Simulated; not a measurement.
# MgO: carrier doping

Base system: MgO in the rock salt structure (space group Fm-3m, No. 225; a = 4.254 Å).

Carriers are added at fixed cell with a uniform background; the Fermi–Dirac width is that of 300 K. All runs are without spin polarisation, so magnetism of the holes in the O 2p bands was not tested.

The values are results of PBE, no spin-orbit coupling, earlier PAW set, not measurements.

Notes on the quantities. Fermi level from band edge: Fermi level relative to the doped band's edge (positive inside the band; to 0.05 eV).

| case | gap between the host's bands | Fermi level from band edge |
|---|---|---|
| undoped | 4.46 eV | – |
| electrons 1.0×10^21 cm⁻³ | 4.44 eV | +0.90 eV |
| electrons 7.0×10^21 cm⁻³ | 4.30 eV | +2.40 eV |
| electrons 1.0×10^22 cm⁻³ | 4.24 eV | +2.75 eV |
| electrons 2.0×10^22 cm⁻³ | 4.05 eV | +3.45 eV |
| holes 1.0×10^21 cm⁻³ | 4.50 eV | +0.05 eV |
| holes 7.0×10^21 cm⁻³ | 4.71 eV | +0.20 eV |
| holes 1.0×10^22 cm⁻³ | 4.82 eV | +0.25 eV |
| holes 2.0×10^22 cm⁻³ | 5.19 eV | +0.40 eV |

Charged cell with a jellium background: band edges are those of the host's band count, energies are not comparable with the neutral cell, and many-body gap narrowing is missing. Whether these cells are dynamically stable was not tested.
